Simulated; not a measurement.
Data:

```yaml
crystal:
  lattice:
    - [4.57468, 0.00000, 0.00000]
    - [0.00000, 13.72273, 0.23729]
    - [0.00000, 1.44998, 4.33875]
  atoms:
    - { symbol: Te, position: [0.25005, 0.37502, 0.37498] }
    - { symbol: Te, position: [0.74995, 0.62498, 0.62502] }
    - { symbol: Te, position: [0.75005, 0.12498, 0.12502] }
    - { symbol: Te, position: [0.24995, 0.87502, 0.87498] }
    - { symbol: Pb, position: [0.25008, 0.12499, 0.62501] }
    - { symbol: Pb, position: [0.74992, 0.87501, 0.37499] }
    - { symbol: Pb, position: [0.75008, 0.37501, 0.87499] }
    - { symbol: Pb, position: [0.24992, 0.62499, 0.12501] }
```

Space group of this cell: Fm-3m, rock salt. The cell was relaxed by PBE-D3(BJ); by r2SCAN its mean pressure is 1.3 GPa.

Transport runs along the normal of the first two printed cell vectors.

The gap is the functional's own, uncorrected, and κ follows it; spin-orbit coupling is left out. Mid-gap values are interpolated between the computed energies.

Task: Predict the band gap and the smallest decay constant κ at mid-gap from r2SCAN run with an electronic-structure code.

Result: Gap 1.02 eV on a 8×8×8 mesh; κ = 0.076 1/Å, at (0.500, 0.000) of the in-plane reciprocal vectors. At the zone centre, at the nearest computed energy, the slowest state has κ = 0.12 1/Å.
